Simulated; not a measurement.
Input:

```
Ge
1.0
    0.00000     2.74912     2.74912
    2.74912     0.00000     2.74912
    2.74912     2.74912     0.00000
Ge
2
Direct
  0.00000   0.00000   0.00000
  0.25000   0.25000   0.25000
```

Calculation: PBEsol, finite-displacement electron-phonon coupling, linearised Boltzmann equation (plane waves, PAW, scalar-relativistic). Condition of this run: hydrostatic pressure 8 GPa (the target of the relaxation). Geometry: relaxed with this functional, without spin-orbit coupling, then loaded as said.

Question: Predict the intrinsic electron mobility at 300 K.

Answer: 970 cm²/(V·s).

Scattering by harmonic phonons alone: no impurities, screening or carrier-carrier scattering, bands fixed at 0 K. From a coarser fine mesh the values given move by up to 5 %. The mesh was bound by memory.
